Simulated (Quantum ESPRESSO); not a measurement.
## A self-consistent single point of Zr₅Ti₇O₂₄ (P2, 36 atoms in the cell) with Quantum ESPRESSO

Computed with LDA (PW92), PseudoDojo standard norm-conserving (LDA) pseudopotentials (plane waves; Quantum ESPRESSO).

Input:

```fortran
&CONTROL
 calculation = 'scf',
 outdir = './work',
 pseudo_dir = './',
 tprnfor = .true.,
 tstress = .true.,
/
&SYSTEM
 ibrav = 0,
 celldm(1) = 9.0936833651,
 nat = 36,
 ntyp = 3,
 ecutwfc = 85,
 occupations = 'fixed',
 nbnd = 146,
/
&ELECTRONS
 conv_thr = 1.0d-10,
/
ATOMIC_SPECIES
Zr    91.2240  Zr.upf
Ti    47.8670  Ti.upf
O     15.9990  O.upf
ATOMIC_POSITIONS {alat}
Zr    0.0000000000    0.9558399793    0.0000000000
Zr   -0.0432155348    0.2412205938    1.5798404878
Zr   -0.0177731631    0.9436033862    1.0555230267
Zr    0.9313420935    0.9436033862    2.1041579489
Zr    0.5000000000    0.3646786584    0.0000000000
Ti    0.9166555487    0.2221728453    2.6216820958
Ti   -0.0030866182    0.2221728453    0.5379988797
Ti    0.4840667619    0.3788059343    1.0419995921
Ti    0.4295021686    0.3788059343    2.1176813834
Ti    0.4969455188    0.8057244615    0.5273191580
Ti    0.4166234116    0.8057244615    2.6323618175
Ti    0.4567844652    0.7884382187    1.5798404878
O     0.7105841386    1.0429640525    1.7399731196
O     0.2029847918    1.0429640525    1.4197078559
O     0.7947197776    0.1331463460    0.1999762089
O     0.1188491528    0.1331463460    2.9597047666
O     0.6636347678    1.0499161284    2.8052279637
O     0.2499341626    1.0499161284    0.3544530118
O     0.7684995138    1.0363525343    0.6872938058
O     0.1450694167    1.0363525343    2.4723871697
O     0.7378978764    0.1300813260    1.2134122850
O     0.1756710541    0.1300813260    1.9462686905
O     0.6961029296    0.1439267610    2.2843545549
O     0.2174660008    0.1439267610    0.8753264206
O     0.7081294242    0.7153122444    0.1952366875
O     0.2054395062    0.7153122444    2.9644442881
O     0.7331554631    0.4502878365    0.7152253856
O     0.1804134673    0.4502878365    2.4444555899
O     0.6619333327    0.4648965907    1.7926450015
O     0.2516355978    0.4648965907    1.3670359741
O     0.6625055204    0.4591071085    2.8019102987
O     0.2510634100    0.4591071085    0.3577706769
O     0.7048521354    0.6947026274    1.2651678594
O     0.2087167950    0.6947026274    1.8945131161
O     0.6187422704    0.7229219491    2.2960769713
O     0.2948266601    0.7229219491    0.8636040042
K_POINTS {automatic}
3 3 1  0 0 0
CELL_PARAMETERS {alat}
   1.0000000000     0.0000000000     0.0000000000
   0.0000000000     1.1743371494     0.0000000000
  -0.0864310696     0.0000000000     3.1596809755
```

Log, with long lists cut:

```
     Message from routine setup:
     using ibrav=0 with symmetry is DISCOURAGED, use correct ibrav instead
     G-vector sticks info
     --------------------
     sticks:   dense  smooth     PW     G-vecs:    dense   smooth      PW
     Sum        2627    2627    703               295367   295367   40681

     bravais-lattice index     =            0
     lattice parameter (alat)  =       9.0937  a.u.
     unit-cell volume          =    2790.3297 (a.u.)^3
     number of atoms/cell      =           36
     number of atomic types    =            3
     number of electrons       =       288.00
     number of Kohn-Sham states=          146
     kinetic-energy cutoff     =      85.0000  Ry
     charge density cutoff     =     340.0000  Ry
     scf convergence threshold =      1.0E-10
     mixing beta               =       0.7000
     number of iterations used =            8  plain     mixing
     Exchange-correlation= SLA  PW   NOGX NOGC
                           (   1   4   0   0   0   0   0)

     crystal axes: (cart. coord. in units of alat)
               a(1) = (   1.000000   0.000000   0.000000 )
               a(2) = (   0.000000   1.174337   0.000000 )
               a(3) = (  -0.086431   0.000000   3.159681 )

     reciprocal axes: (cart. coord. in units 2 pi/alat)
               b(1) = (  1.000000 -0.000000  0.027354 )
               b(2) = (  0.000000  0.851544 -0.000000 )
               b(3) = (  0.000000  0.000000  0.316488 )

     ./Zr.upf
     Pseudo is Norm-conserving + core correction, Zval = 12.0
     Using radial grid of 1584 points,  6 beta functions with:

     ./Ti.upf
     Pseudo is Norm-conserving + core correction, Zval = 12.0
     Using radial grid of 1568 points,  6 beta functions with:

     ./O.upf
     Pseudo is Norm-conserving + core correction, Zval =  6.0
     Using radial grid of  926 points,  5 beta functions with:

     atomic species   valence    mass     pseudopotential
     Zr               12.00    91.22400     Zr( 1.00)
     Ti               12.00    47.86700     Ti( 1.00)
     O                 6.00    15.99900     O ( 1.00)

      2 Sym. Ops. (no inversion) found

   Cartesian axes

     site n.     atom                  positions (alat units)
         1        Zr     tau(   1) = (   0.0000000   0.9558400   0.0000000  )
         2        Zr     tau(   2) = (  -0.0432155   0.2412206   1.5798405  )
         3        Zr     tau(   3) = (  -0.0177732   0.9436034   1.0555230  )
         4        Zr     tau(   4) = (   0.9313421   0.9436034   2.1041579  )
         5        Zr     tau(   5) = (   0.5000000   0.3646787   0.0000000  )
         6        Ti     tau(   6) = (   0.9166555   0.2221728   2.6216821  )
   [... 25 lines left out ...]
        32        O      tau(  32) = (   0.2510634   0.4591071   0.3577707  )
        33        O      tau(  33) = (   0.7048521   0.6947026   1.2651679  )
        34        O      tau(  34) = (   0.2087168   0.6947026   1.8945131  )
        35        O      tau(  35) = (   0.6187423   0.7229219   2.2960770  )
        36        O      tau(  36) = (   0.2948267   0.7229219   0.8636040  )

     number of k points=     4
                       cart. coord. in units 2pi/alat
        k(    1) = (   0.0000000   0.0000000   0.0000000), wk =   0.2222222
        k(    2) = (   0.0000000   0.2838481   0.0000000), wk =   0.4444444
        k(    3) = (   0.3333333   0.0000000   0.0091181), wk =   0.4444444
        k(    4) = (   0.3333333   0.2838481   0.0091181), wk =   0.8888889

     Dense  grid:   295367 G-vectors     FFT dimensions: (  54,  64, 180)

     Initial potential from superposition of free atoms

     starting charge     287.9806, renormalised to     288.0000

     Self-consistent Calculation

     iteration #  1     ecut=    85.00 Ry     beta= 0.70
     Davidson diagonalization with overlap
     ethr =  1.00E-02,  avg # of iterations =  2.0

     total energy              =   -2126.62815142 Ry
     estimated scf accuracy    <      15.11358419 Ry

     iteration #  2     ecut=    85.00 Ry     beta= 0.70
     Davidson diagonalization with overlap
     ethr =  5.25E-03,  avg # of iterations =  8.5

     total energy              =   -2114.46927016 Ry
     estimated scf accuracy    <     127.59267402 Ry

     iteration #  3     ecut=    85.00 Ry     beta= 0.70
     Davidson diagonalization with overlap
     ethr =  5.25E-03,  avg # of iterations =  7.5

     total energy              =   -2134.37157006 Ry
     estimated scf accuracy    <       5.35583198 Ry

   [... 31 blocks of this kind left out ...]

     iteration # 35     ecut=    85.00 Ry     beta= 0.70
     Davidson diagonalization with overlap
     ethr =  1.00E-13,  avg # of iterations =  1.2

     total energy              =   -2134.84640520 Ry
     estimated scf accuracy    <          1.4E-10 Ry

     iteration # 36     ecut=    85.00 Ry     beta= 0.70
     Davidson diagonalization with overlap
     ethr =  1.00E-13,  avg # of iterations =  1.0

     End of self-consistent calculation

          k = 0.0000 0.0000 0.0000 ( 36935 PWs)   bands (ev):

   -47.3464 -47.3461 -47.3083 -47.3083 -47.2830 -47.1996 -47.1996 -39.0835
   -39.0257 -39.0236 -38.9738 -38.9381 -23.9962 -23.9897 -23.9691 -23.9616
   -23.9246 -23.9197 -23.9123 -23.9096 -23.9004 -23.8979 -23.8656 -23.8542
   [... 16 lines left out ...]

          k = 0.0000 0.2838 0.0000 ( 36938 PWs)   bands (ev):

   -47.3464 -47.3461 -47.3083 -47.3083 -47.2830 -47.1997 -47.1997 -39.0833
   -39.0257 -39.0239 -38.9711 -38.9408 -23.9947 -23.9887 -23.9686 -23.9607
   -23.9232 -23.9174 -23.9104 -23.9074 -23.8948 -23.8933 -23.8645 -23.8516
   [... 16 lines left out ...]

   [... 2 blocks of this kind left out ...]

     highest occupied, lowest unoccupied level (ev):     8.4580   11.2383

!    total energy              =   -2134.84640520 Ry
     estimated scf accuracy    <          9.6E-11 Ry

     The total energy is the sum of the following terms:
     one-electron contribution =    -626.21953700 Ry
     hartree contribution      =     458.35207590 Ry
     xc contribution           =    -417.51477296 Ry
     ewald contribution        =   -1549.46417113 Ry

     convergence has been achieved in  36 iterations

     Forces acting on atoms (cartesian axes, Ry/au):

     atom    1 type  1   force =     0.00000000    0.01059548    0.00000000
     atom    2 type  1   force =     0.00000000   -0.00480073    0.00000000
     atom    3 type  1   force =     0.00087243    0.00509333    0.00315056
     atom    4 type  1   force =    -0.00087243    0.00509333   -0.00315056
     atom    5 type  1   force =     0.00000000    0.00978760    0.00000000
     atom    6 type  2   force =     0.00016851    0.00162392    0.00354570
   [... 25 lines left out ...]
     atom   32 type  3   force =     0.00463779   -0.00857803   -0.00164361
     atom   33 type  3   force =    -0.00102806    0.00746892   -0.00278189
     atom   34 type  3   force =     0.00102806    0.00746892    0.00278189
     atom   35 type  3   force =    -0.00079442    0.00264778    0.00092610
     atom   36 type  3   force =     0.00079442    0.00264778   -0.00092610

     Total force =     0.044416     Total SCF correction =     0.000031

          total   stress  (Ry/bohr**3)                   (kbar)     P=     -149.30
  -0.00101445   0.00000000   0.00000665         -149.23        0.00        0.98
   0.00000000  -0.00096796   0.00000000            0.00     -142.39        0.00
   0.00000665   0.00000000  -0.00106229            0.98        0.00     -156.27

   JOB DONE.
```

The run converged in 36 iterations.

The starting cell comes from a database of computed structures (which also holds hypothetical and non-ambient phases and stackings), without a prior relaxation at this level. With a pressure of about -15 GPa the cell is away from its equilibrium volume at this level.

Cost on one core of a shared machine: roughly 20 min.
